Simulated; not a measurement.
Given:

End structure of a Ni slab with (111) faces (7 atoms a cell, 7 planes), at the in-plane lattice given:

```xyz
7
Lattice="2.4890 0.0000 0.0000 1.2445 2.1556 0.0000 0.0000 0.0000 29.5000" Properties=species:S:1:pos:R:3 pbc="T T T"
Ni     0.0000     0.0000     8.0274
Ni     1.2445     0.7185    10.0314
Ni     2.4890     1.4370    12.0631
Ni     0.0000     0.0000    14.0968
Ni     1.2445     0.7185    16.1306
Ni     2.4890     1.4370    18.1622
Ni     0.0000     0.0000    20.1663
```

Slab: 7 atoms; k 15x15x1, smearing 0.1 eV, dipole-corrected; all atoms relaxed; start symmetry kept, larger cells not searched; spin-polarised from one start with parallel moments (other orders not tried) (start moments in μB, atoms counted from 1: Ni1 0.65, Ni2 0.65, Ni3 0.65, Ni4 0.65, Ni5 0.65, Ni6 0.65, Ni7 0.65), no spin-orbit, no U.

### Question
What is the computed work function of the top face (unnamed code with PBE)?

### Answer
5.06 eV
